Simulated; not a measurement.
A computed series for HfN: response to strain

Take HfN in the rock salt structure (space group Fm-3m, No. 225; relaxed with 0.1 eV smearing) as the base.

```
HfN
1.0
    0.00000     2.27408     2.27408
    2.27408     0.00000     2.27408
    2.27408     2.27408     0.00000
N Hf
1 1
Direct
  0.00000   0.00000   0.00000
  0.50000   0.50000   0.50000
```

Cartesian axes are those of the cell as printed.

Strains are applied to the cell and any free atomic positions relax; under stress the whole cell relaxes.

Levels (PAW): PBE (420 eV, spin-orbit coupling left out); r2SCAN (500 eV, no spin-orbit coupling).

The base cell above is that of PBE; each level relaxes its own structures.

Notes on the quantities. energy relative to the base: free energy F.

```json
[
 {"case": "isotropic strain +0.90 %", "energy relative to the base, PBE": "+6.8 meV/atom", "energy relative to the base, r2SCAN": "+7.2 meV/atom"},
 {"case": "uniaxial strain ε_yy = −4.11 %", "energy relative to the base, PBE": "+42 meV/atom", "energy relative to the base, r2SCAN": "[?]"},
 {"case": "uniaxial stress, 3 GPa tension along x", "energy relative to the base, PBE": "+0.6 meV/atom", "energy relative to the base, r2SCAN": "+0.6 meV/atom"},
 {"case": "tensor shear ε_yz = +3.47 %", "energy relative to the base, PBE": "+21 meV/atom", "energy relative to the base, r2SCAN": "+23 meV/atom"},
 {"case": "uniaxial stress, 5 GPa compression along z", "energy relative to the base, PBE": "+1.6 meV/atom", "energy relative to the base, r2SCAN": "[?]"}
]
```

### Question
What belongs in the blanks?

### Answer

- uniaxial strain ε_yy = −4.11 %, energy relative to the base, r2SCAN: +44 meV/atom
- uniaxial stress, 5 GPa compression along z, energy relative to the base, r2SCAN: +1.5 meV/atom

The two levels differ by at most about 2.0 meV/atom. They put the cases in the same order.

Beyond what the load breaks, stability against distortions was not tested. The final runs are not spin-polarised. An odd electron count without spin: HfN.
